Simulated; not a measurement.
Al vacancy in fcc Al (start: the Al site; 108-site cell, 4×4×4 shifted sampling), host crystal and elements as references (Δμ(Al) = 0.00 eV; only phases computed here count, gases as isolated molecules at 0 K). The numbers are results of PBE, PAW (plane waves to 420 eV), not measurements. In charge state 0 (not spin-polarised) the formation energy is 0.58 eV. The crystal has 6.06 × 10^22 Al sites per cm³.

### Question
Aluminium is already liquid at 1100 K. As a formal extrapolation for the solid, estimate the vacancy concentration at this temperature in the dilute limit, leaving out vibrational entropy and degeneracy.

### Answer
kT = 0.0948 eV; c = N exp(−E_f / kT) = 6.06 × 10^22 × exp(−6.1) ≈ 1 × 10^20 cm^-3. An error of 0.2 eV in E_f moves this by a factor of 8.
